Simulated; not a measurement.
**Response to strain in SrTiO3**

The parent structure is SrTiO3 in the cubic perovskite structure (space group Pm-3m, No. 221; a = 3.936 Å). Axes: x, y, z lie along the cube axes.

Strains are applied to the cell and any free atomic positions relax; under biaxial strain the out-of-plane vector relaxes too; under stress the whole cell relaxes.

Levels (PAW): PBE (420 eV, no spin-orbit coupling); r2SCAN (500 eV, no SOC); HSE06 (420 eV, no spin-orbit coupling); PBE+SOC (420 eV, with spin-orbit coupling).

Band gaps by level, all at the geometries relaxed with PBE:

| case | PBE | r2SCAN | HSE06 | PBE+SOC |
|---|---|---|---|---|
| base | 1.84 eV | 2.21 eV | 3.28 eV | 1.83 eV |
| biaxial strain +0.47 %, plane normal [111], relaxed out of plane | 1.81 eV | 2.17 eV | 3.24 eV | 1.80 eV |
| uniaxial stress, 0.5 GPa tension along x | 1.84 eV | 2.20 eV | 3.27 eV | 1.82 eV |
| uniaxial stress, 8 GPa compression along z | 1.82 eV | 2.19 eV | 3.27 eV | 1.81 eV |

Single points use the geometry relaxed with PBE. HSE06 was sampled on its mesh, a few special points and the semilocal edge points, so its gap is an upper bound. Differences between runs with and without spin-orbit coupling are approximate. Beyond what the load breaks, stability against distortions was not tested. The runs without spin-orbit coupling are not spin-polarised. Many cubic perovskites are stable only at high temperature; tilts and polar distortions were not tested.
